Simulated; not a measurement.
# Formation energy of BN (zinc blende, F-43m) from the elements: levels of theory

We look at the formation energy of BN (zinc blende, F-43m) from the elements. Reaction: B (R-3m) + 1/2 N2 (gas) → BN (zinc blende). A negative value means that the right-hand side lies lower. The value is per atom of the solid.

BN (zinc blende, F-43m), 2 atoms in the cell. Conventional cell: a = b = c = 3.624 Å, α = β = γ = 90.00°.

Setting: static, neutral cells (PAW) whose structures rest at the PBE level. The program runs with its PAW set soft_1. Other levels take these structures, unless marked own geometry. HSE06 runs on coarser k-point meshes, mended by the PBE difference between the two meshes. The lattices are those relaxed with PBE, so at other levels the solids can be strained, which can shift the values either way. A dispersion term (D3(BJ), or D4 for r2SCAN) was computed beside these levels and is taken off wherever the name lacks it.

| Method | value (eV/atom) |
|---|---|
| PBE | -1.17 |
| PBE+D3(BJ) | -1.28 |
| LDA | -1.55 |
| PBEsol | -1.35 |
| RPBE | [?] |
| r2SCAN+D4 | -1.37 |
| HSE06+D3(BJ) | -1.38 |
| r2SCAN (own geometry) | [?] |

Problem. Complete the blanks.

Solution. 
- RPBE, value (eV/atom): -1.01
- r2SCAN (own geometry), value (eV/atom): -1.32

The levels shown span 0.54 eV/atom, from LDA (-1.55) to RPBE (-1.01).

Rough cost of one single point on B (R-3m), against PBEsol's on the same shared machine and with each level's own mesh and cutoff: r2SCAN about 3 times, HSE06 about 6 times (HSE06 on a 5×5×5 mesh, the others on 8×8×8).
